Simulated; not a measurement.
Start from ZnO in the wurtzite structure (space group P6_3mc, No. 186).

```
ZnO
1.0
    3.27960     0.00000     0.00000
   -1.63980     2.84021     0.00000
    0.00000     0.00000     5.29330
Zn O
2 2
Direct
  0.66667   0.33333   0.00215
  0.33333   0.66667   0.50215
  0.66667   0.33333   0.62305
  0.33333   0.66667   0.12305
```

Cartesian axes are those of the cell as printed.

The values are results of PBE (plane waves to 420 eV, PAW, spin-orbit coupling left out), not measurements.

Modification: uniaxial strain ε_yy = +3.63 %, all other strain components held at zero, atoms relaxed at fixed cell.

Problem. Predict the stress tensor and what it implies for the stiffness.

Solution. Stress of the strained cell less that of the base (GPa, compression positive):
```
  -3.42    0.00    0.00
   0.00   -6.63    0.00
   0.00    0.00   -3.01
```

Then −Δσ_ii/ε with ε = 0.0363 gives secant stiffness values (nonlinear terms included at this strain): C22 ≈ 183 GPa, C12 ≈ 94 GPa and C23 ≈ 83 GPa.

As a check, the harmonic strain energy −½ V₀ Δσ:ε is 9.3 meV/atom; the computed energy rise is 9.4 meV/atom.

No phonon test of stability was made.

The program is an electronic-structure code.
